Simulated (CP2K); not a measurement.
**A self-consistent single point of CaSi3Pt (I4mm, 5 atoms in the cell) with CP2K**

Method: CP2K with LDA (Pade form), GPW, DZVP-MOLOPT-SR-GTH basis, GTH-PADE potentials (GTH_POTENTIALS).

The input file:

```
&GLOBAL
  PROJECT run
  RUN_TYPE ENERGY_FORCE
  PRINT_LEVEL MEDIUM
&END GLOBAL
&FORCE_EVAL
  METHOD Quickstep
  STRESS_TENSOR ANALYTICAL
  &DFT
    BASIS_SET_FILE_NAME BASIS_MOLOPT
    POTENTIAL_FILE_NAME GTH_POTENTIALS
    &QS
      METHOD GPW
      EPS_DEFAULT 1E-11
    &END QS
    &MGRID
      CUTOFF 500
      REL_CUTOFF 50
      NGRIDS 5
    &END MGRID
    &SCF
      SCF_GUESS ATOMIC
      EPS_SCF 1E-7
      MAX_SCF 100
      ADDED_MOS 8
      &DIAGONALIZATION
        ALGORITHM STANDARD
      &END DIAGONALIZATION
      &MIXING
        METHOD BROYDEN_MIXING
        ALPHA 0.3
        NBUFFER 10
        BETA 1.5
      &END MIXING
      &SMEAR ON
        METHOD FERMI_DIRAC
        ELECTRONIC_TEMPERATURE [K] 1578.21
      &END SMEAR
    &END SCF
    &KPOINTS
      SCHEME MONKHORST-PACK 9 9 9
    &END KPOINTS
    &XC
      &XC_FUNCTIONAL PADE
      &END XC_FUNCTIONAL
    &END XC
    &PRINT
      &MO
        EIGENVALUES T
        OCCUPATION_NUMBERS T
        NDIGITS 8
        FILENAME mo
        &EACH
          QS_SCF 0
        &END EACH
        ADD_LAST NUMERIC
      &END MO
      &MULLIKEN ON
      &END MULLIKEN
    &END PRINT
  &END DFT
  &SUBSYS
    &CELL
      A 5.75935700 0.00000000 0.00000000
      B 2.65222100 5.11232900 0.00000000
      C -4.20578900 -2.55616500 2.99124600
      PERIODIC XYZ
    &END CELL
    &COORD
      Ca       0.01690727     0.01027578     0.00000000
      Si       3.38490310     2.05725231     0.00000000
      Si       1.42166603     2.61424031     1.49562300
      Si       2.97523403     0.05807581     1.49562300
      Pt       5.41932736     3.29372020     0.00000000
    &END COORD
    &KIND Ca
      BASIS_SET DZVP-MOLOPT-SR-GTH-q10
      POTENTIAL GTH-PADE-q10
    &END KIND
    &KIND Si
      BASIS_SET DZVP-MOLOPT-SR-GTH-q4
      POTENTIAL GTH-PADE-q4
    &END KIND
    &KIND Pt
      BASIS_SET DZVP-MOLOPT-SR-GTH-q18
      POTENTIAL GTH-PADE-q18
    &END KIND
  &END SUBSYS
  &PRINT
    &FORCES ON
    &END FORCES
    &STRESS_TENSOR ON
    &END STRESS_TENSOR
  &END PRINT
&END FORCE_EVAL
```

Output, abridged:

```
 GLOBAL| Method name                                                        CP2K
 GLOBAL| Project name                                                        run
 GLOBAL| Run type                                                   ENERGY_FORCE

 CELL| Volume [angstrom^3]:                                            88.073433
 CELL| Vector a [angstrom]:       5.759     0.000     0.000   |a| =     5.759357
 CELL| Vector b [angstrom]:       2.652     5.112     0.000   |b| =     5.759356
 CELL| Vector c [angstrom]:      -4.206    -2.556     2.991   |c| =     5.759357
 CELL| Angle (b,c), alpha [degree]:                                   136.907630
 CELL| Angle (a,c), beta  [degree]:                                   136.907626
 CELL| Angle (a,b), gamma [degree]:                                    62.580204
 CELL| Numerically orthorhombic:                                              NO
 CELL| Periodicity                                                           XYZ

 DFT| Spin restricted Kohn-Sham (RKS) calculation                            RKS
 DFT| Multiplicity                                                             1
 DFT| Number of spin states                                                    1
 DFT| Charge                                                                   0
 DFT| XC density smoothing                                                  NONE
 DFT| XC derivatives                                                          PW

 QS| Method:                                                                 GPW
 QS| Density plane wave grid type                        NON-SPHERICAL FULLSPACE
 QS| Number of grid levels:                                                    5
 QS| Density cutoff [a.u.]:                                                250.0
 QS| Multi grid cutoff [a.u.]: 1) grid level                               250.0
   [... lines left out ...]
 BRILLOUIN| Wavefunction type                                            COMPLEX
 BRILLOUIN| List of Kpoints [2 Pi/Bohr]                                      365
 BRILLOUIN| Number           Weight            X              Y              Z
 BRILLOUIN|     1           0.00274       -0.44444       -0.44444       -0.44444
 BRILLOUIN|     2           0.00274       -0.44444       -0.44444       -0.33333
 BRILLOUIN|     3           0.00274       -0.44444       -0.44444       -0.22222
   [... 362 lines left out ...]
 *******************************************************************************

 Extrapolation method: initial_guess

 Re-scaling the density matrix to get the right number of electrons
                  # Electrons              Trace(P)               Scaling factor
                           40                40.000                        1.000

 Number of electrons:                                                         40
 Number of occupied orbitals:                                                 20
 Number of molecular orbitals:                                                28

 Number of orbital functions:                                                 79
 Number of independent orbital functions:                                     79
 SCF WAVEFUNCTION OPTIMIZATION

  Step     Update method      Time    Convergence         Total energy    Change
     1 NoMix/Diag. 0.30E+00      -     1.78001728      -170.4072515380 -1.70E+02
     2 Broy./Diag. 0.30E+00      -     0.07542470      -171.8264471558 -1.42E+00
     3 Broy./Diag. 0.30E+00      -     0.05317424      -170.4900904640  1.34E+00
     4 Broy./Diag. 0.30E+00      -     0.02579135      -169.5502816818  9.40E-01
     5 Broy./Diag. 0.30E+00      -     0.01008646      -169.4109530825  1.39E-01
     6 Broy./Diag. 0.30E+00      -     0.00421651      -169.5130413598 -1.02E-01
     7 Broy./Diag. 0.30E+00      -     0.00234635      -169.5166237160 -3.58E-03
   [... 7 lines left out ...]
    15 Broy./Diag. 0.30E+00      -     0.00000072      -169.4908868370  7.60E-06
    16 Broy./Diag. 0.30E+00      -     0.00000062      -169.4908866313  2.06E-07
    17 Broy./Diag. 0.30E+00      -     0.00000011      -169.4908864490  1.82E-07
    18 Broy./Diag. 0.30E+00      -     0.00000011      -169.4908862160  2.33E-07
    19 Broy./Diag. 0.30E+00      -     0.00000001      -169.4908862702 -5.42E-08
  *** SCF run converged in    19 steps ***

  Electronic density on regular grids:        -39.9999999999        0.0000000001
  Core density on regular grids:               39.9999999996       -0.0000000004
  Total charge density on r-space grids:       -0.0000000003
  Total charge density g-space grids:          -0.0000000003

  Overlap energy of the core charge distribution:               0.00000000075041
  Self energy of the core charge distribution:               -285.90340024463410
  Core Hamiltonian energy:                                     64.32610017896734
  Hartree energy:                                              72.49170765599033
  Exchange-correlation energy:                                -20.40209729580993
  Electronic entropic energy:                                  -0.00319656547297
  Fermi energy:                                                 0.33760970946413

  Total energy:                                              -169.49088627021101
  Total energy (extrapolated to T->0):                       -169.48928798747451

                     Mulliken Population Analysis

 #  Atom  Element  Kind  Atomic population                           Net charge
       1     Ca       1          9.436050                              0.563950
       2     Si       2          4.123386                             -0.123386
       3     Si       2          3.913154                              0.086846
       4     Si       2          3.913154                              0.086846
       5     Pt       3         18.614256                             -0.614256
 # Total charge                             40.000000                 -0.000000

 ENERGY| Total FORCE_EVAL ( QS ) energy [hartree]           -169.490886641225700

 FORCES| Atomic forces [hartree/bohr]
 FORCES|   Atom     x               y               z               |f|
 FORCES|      1 -1.86218298E-03 -1.13178030E-03 -7.31321995E-09   2.17914022E-03
 FORCES|      2  9.35208188E-03  5.68393565E-03  6.94987801E-09   1.09438823E-02
 FORCES|      3 -6.78283785E-03 -4.12240875E-03 -5.56524033E-09   7.93732595E-03
 FORCES|      4 -6.78281366E-03 -4.12237820E-03  2.29917518E-08   7.93728941E-03
 FORCES|      5  6.07437902E-03  3.69179678E-03 -1.42112316E-08   7.10826589E-03
 FORCES| Sum    -1.37358503E-06 -8.34828273E-07  2.85193795E-09
 FORCES| Total atomic force                                       1.60738365E-06

 STRESS| Analytical stress tensor [bar]
 STRESS|                        x                   y                   z
 STRESS|      x       -8.38860294226E+04  -1.02428052368E+04  -1.02943595208E-01
 STRESS|      y       -1.02428052368E+04  -7.32579781974E+04   1.91245804522E-02
 STRESS|      z       -1.02943595208E-01   1.91245804522E-02  -6.70329751007E+04
 STRESS| 1/3 Trace                                            -7.47256609069E+04
```

The run converged in 19 iterations.

The starting cell comes from a database of computed structures (which also holds hypothetical and non-ambient phases and stackings), without a prior relaxation at this level. Spin polarisation is off. Values carry the incompleteness of an atom-centred basis. With a pressure of about -7 GPa the cell is away from its equilibrium volume at this level.

Cost on one core of a shared machine: roughly 2 min.
